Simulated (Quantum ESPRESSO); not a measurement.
# How a calculation on the (001) slab of CsPbBr3 (cut from a parent of space group no. 221; 10 atoms in the cell) responds to its settings

```
CELL_PARAMETERS angstrom
      5.88914     0.00000     0.00000
      0.00000     5.88914     0.00000
      0.00000     0.00000    24.92290
ATOMIC_POSITIONS crystal
  Cs 0.00000 0.00000 0.44033
  Cs 0.00000 0.00000 0.67901
  Pb 0.50000 0.50000 0.32099
  Pb 0.50000 0.50000 0.55967
  Br 0.50000 0.50000 0.44033
  Br 0.00000 0.50000 0.32099
  Br 0.50000 0.00000 0.32099
  Br 0.50000 0.50000 0.67901
  Br 0.00000 0.50000 0.55967
  Br 0.50000 0.00000 0.55967
```

Base run A: PBE, PseudoDojo standard norm-conserving (PBE) pseudopotentials (Quantum ESPRESSO), self-consistent single point.

Its settings: ecutwfc = 65 Ry; occupations = smearing; smearing = methfessel-paxton; degauss = 0.0099958 Ry; mixing_mode = local-TF; potentials = {Cs: Cs.upf, Pb: Pb.upf, Br: Br.upf}; K_POINTS = automatic 3 3 1 0 0 0; conv_thr = 1e-11 Ry; mixing_beta = 0.3.

The starting cell comes from a database of computed structures (which also holds hypothetical and non-ambient phases and stackings), without a prior relaxation at this level. The slab is cut from that crystal, and its faces are unrelaxed. Its lattice was rescaled in the plane by a random factor within 2.5 % of one. Spin-orbit coupling is off. Spin polarisation is off, though cut faces can carry moments; a gap of a slab can lie between surface states. The Γ-centred 3 × 3 × 1 mesh leaves out the zone corner M, onto which the band edges of cubic CsPbBr3 (at R in the bulk) fold, so the gaps on the mesh are well above the slab's true gap at each level and only compare the functionals at the sampled k-points. The two faces of this cut differ, and no dipole correction was used.

```csv
run,change,largest force (eV/Å),gap on the mesh (eV)
A,base,0.493,3.112
B,ecutwfc: 65 Ry → 60 Ry; potentials: PseudoDojo standard norm-conserving (LDA) [LDA (PW92)],0.518,3.024
C,input_dft: default → rpbe [RPBE],0.497,3.167
D,input_dft: default → revpbe [revPBE],0.498,3.162
E,input_dft: default → blyp [BLYP],0.506,3.085
F,input_dft: default → wc [Wu-Cohen GGA],0.493,3.073
G,input_dft: default → pw91 [PW91],0.493,3.101
H,input_dft: default → vdw-df2 [vdW-DF2],0.589,3.023
I,input_dft: default → vdw-df-cx [vdW-DF-cx],0.489,3.081
J,input_dft: default → rvv10 [rVV10],0.481,3.024
```

Run H against A: The largest force goes from 0.493 to 0.589 eV/Å and the gap on the mesh goes from 3.112 to 3.023 eV.

Run E against A: The largest force goes from 0.493 to 0.506 eV/Å and the gap on the mesh goes from 3.112 to 3.085 eV.

Run J against A: The largest force goes from 0.493 to 0.481 eV/Å and the gap on the mesh goes from 3.112 to 3.024 eV.
